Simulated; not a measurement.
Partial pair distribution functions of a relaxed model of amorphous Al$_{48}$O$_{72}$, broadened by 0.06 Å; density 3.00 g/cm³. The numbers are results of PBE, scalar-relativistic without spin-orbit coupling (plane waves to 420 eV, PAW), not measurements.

A CHGNet melt-quench gave the starting glass, which DFT then relaxed. O atoms were pushed apart under 1.9 Å during the dynamics, to hinder bonds among them. The hot cell started wider than the set density and was brought back towards it in steps. It is the lowest in DFT energy of 4 quenches. It is a model cell: composition and starting density were chosen by hand, and all elements were melted together. No dispersion term was used. Its density started from a set value of 2.96 and ended at 3.00 g/cm³. The quench (nominally 140 K/ps over its main leg) was far faster than any real one, so the model tends to hold more defects than a real film. One small periodic cell is one sample of the glass; other quenches scatter about these values. Volume and shape were free in the relaxation.

| r (Å) | g Al-O | g Al-Al | g O-O |
|---|---|---|---|
| 1.55 | 0.01 | 0.00 | 0.00 |
| 1.65 | 0.87 | 0.00 | 0.00 |
| 1.75 | 6.39 | 0.00 | 0.00 |
| 1.85 | 8.18 | 0.00 | 0.00 |
| 1.95 | 3.58 | 0.00 | 0.00 |
| 2.05 | 0.90 | 0.00 | 0.00 |
| 2.15 | 0.29 | 0.00 | 0.00 |
| 2.25 | 0.17 | 0.00 | 0.04 |
| 2.35 | 0.06 | 0.00 | 0.43 |
| 2.45 | 0.03 | 0.03 | 1.30 |
| 2.55 | 0.06 | 0.33 | 1.68 |
| 2.65 | 0.13 | 1.11 | 2.40 |
| 2.75 | 0.17 | 1.70 | 2.85 |
| 2.85 | 0.21 | 1.37 | 2.49 |
| 2.95 | 0.38 | 1.74 | 2.28 |
| 3.05 | 0.49 | 1.87 | 1.89 |
| 3.15 | 0.52 | 2.40 | 1.38 |
| 3.25 | 0.71 | 3.10 | 0.68 |
| 3.35 | 0.69 | 2.44 | 0.61 |
| 3.45 | 0.78 | 1.37 | 0.52 |
| 3.55 | 1.05 | 0.99 | 0.54 |
| 3.65 | 1.18 | 0.51 | 0.68 |
| 3.75 | 1.08 | 0.23 | 0.70 |
| 3.85 | 1.15 | 0.28 | 0.68 |
| 3.95 | 1.42 | 0.32 | 0.55 |
| 4.05 | 1.58 | 0.46 | 0.53 |
| 4.15 | 1.70 | 0.61 | 0.58 |
| 4.25 | 1.71 | 0.79 | 0.58 |
| 4.35 | 1.59 | 0.75 | 0.75 |
| 4.45 | 1.32 | 0.59 | 0.83 |
| 4.55 | 1.22 | 0.83 | 1.01 |
| 4.65 | 1.06 | 1.04 | 0.92 |
| 4.75 | 0.96 | 0.94 | 1.14 |
| 4.85 | 0.90 | 1.06 | 1.35 |
| 4.95 | 0.69 | 1.13 | 1.38 |
| 5.05 | 0.70 | 1.03 | 1.52 |
| 5.15 | 0.63 | 0.98 | 1.50 |
| 5.25 | 0.56 | 1.12 | 1.30 |
| 5.35 | 0.68 | 1.44 | 1.20 |

Within 2.36 Å each Al has 4.67 O neighbours on average.
